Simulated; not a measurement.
Structure of amorphous silicon nitride (Si45N60) (periodic cell):

```
CELL_PARAMETERS angstrom
     10.65080     0.00000     0.00000
      0.00000    10.65080     0.00000
      0.00000     0.00000    10.65080
ATOMIC_POSITIONS crystal
  Si 0.41150 0.82267 0.79370
  Si 0.78633 0.20864 0.75330
  Si 0.12787 0.39404 0.24378
  Si 0.37193 0.60855 0.63082
  Si 0.93828 0.11914 0.50900
  Si 0.46712 0.74422 0.06424
  Si 0.86452 0.84516 0.55316
  Si 0.62284 0.87105 0.40373
  Si 0.90188 0.96469 0.20529
  Si 0.16893 0.95247 0.88030
  Si 0.73860 0.14946 0.29581
  Si 0.17297 0.58417 0.41306
  Si 0.97380 0.34382 0.88300
  Si 0.19004 0.65544 0.12815
  Si 0.11932 0.99959 0.61218
  Si 0.79060 0.70480 0.78002
  Si 0.82088 0.38655 0.14890
  Si 0.51544 0.32287 0.39534
  Si 0.11323 0.46908 0.65783
  Si 0.71779 0.84626 0.95023
  Si 0.57114 0.47776 0.14802
  Si 0.90100 0.61292 0.53319
  Si 0.47823 0.55113 0.86915
  Si 0.66671 0.20182 0.55274
  Si 0.14964 0.99219 0.38418
  Si 0.21478 0.65589 0.85857
  Si 0.31845 0.96422 0.14162
  Si 0.46411 0.62869 0.33578
  Si 0.28024 0.18084 0.95482
  Si 0.48268 0.21988 0.11024
  Si 0.68058 0.55628 0.37741
  Si 0.35548 0.83027 0.50704
  Si 0.21668 0.27300 0.43874
  Si 0.64959 0.46008 0.65278
  Si 0.25784 0.40996 0.00138
  Si 0.98529 0.20903 0.23973
  Si 0.22194 0.22744 0.74019
  Si 0.41920 0.07216 0.35085
  Si 0.62923 0.01198 0.09464
  Si 0.99304 0.77239 0.29815
  Si 0.97258 0.78206 0.99763
  Si 0.72610 0.45337 0.89135
  Si 0.91542 0.05990 0.97023
  Si 0.50662 0.11549 0.82675
  Si 0.63238 0.94508 0.69014
  N  0.05329 0.55186 0.52308
  N  0.52594 0.49355 0.39285
  N  0.96844 0.37051 0.21295
  N  0.36682 0.20024 0.81250
  N  0.72651 0.98516 0.25116
  N  0.00231 0.44246 0.76575
  N  0.71261 0.56835 0.77591
  N  0.90547 0.18628 0.86314
  N  0.70837 0.34541 0.77187
  N  0.58331 0.47435 0.97879
  N  0.47505 0.71271 0.89947
  N  0.32105 0.79817 0.12204
  N  0.47290 0.61279 0.16923
  N  0.72243 0.50434 0.22035
  N  0.10534 0.68287 0.98709
  N  0.64391 0.11456 0.71299
  N  0.11127 0.12157 0.49418
  N  0.31887 0.53446 0.92167
  N  0.51900 0.33540 0.21748
  N  0.19470 0.32430 0.61229
  N  0.88865 0.72176 0.65595
  N  0.76083 0.52778 0.51705
  N  0.85466 0.41514 0.98585
  N  0.14015 0.23676 0.28765
  N  0.55208 0.13231 0.98430
  N  0.96776 0.09163 0.12275
  N  0.61394 0.16181 0.40159
  N  0.60390 0.71394 0.37163
  N  0.70126 0.84246 0.78764
  N  0.37623 0.21937 0.41713
  N  0.48382 0.96385 0.76773
  N  0.82848 0.19909 0.59515
  N  0.77180 0.99033 0.99998
  N  0.25172 0.81909 0.83453
  N  0.47067 0.06328 0.18661
  N  0.25611 0.02908 0.00182
  N  0.21531 0.43525 0.37618
  N  0.11892 0.67016 0.28032
  N  0.59021 0.33859 0.55106
  N  0.34267 0.28252 0.05695
  N  0.46768 0.92738 0.42725
  N  0.21150 0.90434 0.51576
  N  0.70623 0.90468 0.54147
  N  0.16541 0.06421 0.75119
  N  0.95805 0.97232 0.58691
  N  0.41734 0.76474 0.64193
  N  0.92981 0.80919 0.15235
  N  0.75342 0.24127 0.17040
  N  0.19185 0.48775 0.12482
  N  0.22263 0.59060 0.70269
  N  0.83400 0.72854 0.93631
  N  0.27297 0.00927 0.28876
  N  0.15721 0.29101 0.90322
  N  0.58973 0.85481 0.05661
  N  0.48686 0.51849 0.70314
  N  0.01767 0.93148 0.32272
  N  0.33044 0.66262 0.44820
  N  0.89714 0.73958 0.42429
  N  0.01436 0.92862 0.92486
  N  0.88960 0.15094 0.36064
```

Methods: PBE, scalar-relativistic without spin-orbit coupling; r2SCAN, scalar-relativistic without spin-orbit coupling; HSE06, scalar-relativistic without spin-orbit coupling. Neutral PBE cell, which sets geometry, pressure and energy: sampling: a 2×2×2 Γ-centred mesh; Fermi-Dirac width 0.02 eV; no spin polarisation. Exact exchange is cut at the faces of this 11 Å cell, which leaves hybrid gaps a finite-size error.

Preparation: random packing, a CHGNet melt and quench, and a DFT relaxation. N atoms were pushed apart under 1.9 Å during the dynamics, to hinder bonds among them. The hot cell started wider than the set density and was brought back towards it in steps. It is the lowest in DFT energy of 2 quenches. It is a model cell: composition and starting density were chosen by hand, and all elements were melted together. No dispersion term was used. A short ab initio anneal came between quench and relaxation. Its density started from a set value of 2.89 and ended at 2.89 g/cm³. Cooling (nominally 300 K/ps over its main leg) ran many orders faster than in experiment, which tends to leave more defects and strain. Values belong to this one cell and scatter from quench to quench. The volume was held where the preparation left it.

Problem. Give the pressure, the energy against reference phases and the spacing of the highest filled and lowest empty levels.

Solution. 
- Pressure on a 2×2×2 Γ-centred mesh: -5.22 GPa
- Largest force and stress component on that mesh (the relaxation ran on the zone centre alone): 0.09 eV/Å and 6.2 GPa
- Energy relative to beta Si3N4 (lowest mix at this level among the phases computed, not always the ambient ones): 0.356 eV/atom
- Level gap on a 2×2×2 Γ-centred mesh (PBE): 1.74 eV
- Level gap at the zone centre (PBE): 1.76 eV
- Level gap at the zone centre (r2SCAN): 2.15 eV
- Level gap at the zone centre (HSE06): 3.00 eV
- Distance between the nearest levels spread over more than a fifth of the atoms or a third of the atoms of their main element (six at least) (PBE, zone centre): 2.31 eV

Problem. At PBE and the zone centre, how localised are the states just below and above the Fermi level (participation number: the atoms over which a state spreads)?

Solution. The highest filled state is spread over 4.3 atoms' worth, largest on N93, with weights by element (charge in smoothed Voronoi cells) N 0.88, Si 0.12. The lowest empty state is spread over 35.4 atoms' worth, largest on Si4, with weights by element (charge in smoothed Voronoi cells) Si 0.51, N 0.49.

At PBE the levels at the filled edge of the gap are localised (band-tail or defect states), and the nearest spread-out levels lie 2.3 eV apart at the zone centre.

Neighbours within Si-Si 2.60 Å, Si-N 2.20 Å, N-N 1.70 Å count as bonded. Two cations that share two anions don't count as bonded, nor two that share one unless they lie closer than Si-Si 2.38 Å.

A PBE run started with 1 μB on atoms that lack a bond or may hold spare charge lost its moments; other starts weren't tried.
